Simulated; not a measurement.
Take ZnS in the wurtzite structure (space group P6_3mc, No. 186; a = 3.845 Å, c = 6.305 Å) as the base. Axes: x lies along a and z along c of the hexagonal cell.

The change: the cell is compressed by 1.20 % along x with no lateral relaxation; the atoms relax in the strained cell.

The values are results of PBE (plane waves to 420 eV, PAW, no spin-orbit coupling), not measurements.

Task: Give the band edges at the high-symmetry points of the new zone, measured from its valence-band maximum.

Result: 
```json
[
 {"point": "Γ", "valence edge (eV)": "0.00", "conduction edge (eV)": "2.09"},
 {"point": "Y", "valence edge (eV)": "-0.84", "conduction edge (eV)": "3.76"},
 {"point": "C₀", "valence edge (eV)": "-2.07", "conduction edge (eV)": "4.25"},
 {"point": "Σ₀", "valence edge (eV)": "-2.07", "conduction edge (eV)": "4.25"},
 {"point": "Z", "valence edge (eV)": "-0.44", "conduction edge (eV)": "3.50"},
 {"point": "A₀", "valence edge (eV)": "-1.38", "conduction edge (eV)": "4.41"},
 {"point": "E₀", "valence edge (eV)": "-1.38", "conduction edge (eV)": "4.41"},
 {"point": "T", "valence edge (eV)": "-1.54", "conduction edge (eV)": "3.51"},
 {"point": "S", "valence edge (eV)": "-0.92", "conduction edge (eV)": "3.62"},
 {"point": "R", "valence edge (eV)": "-1.62", "conduction edge (eV)": "3.48"}
]
```

The gap is 2.09 eV, direct at Γ.

Stability against distortions was not tested. Labels are those of the standard path for the cell's own space group.

The program is a quantum-chemistry and plane-wave code.
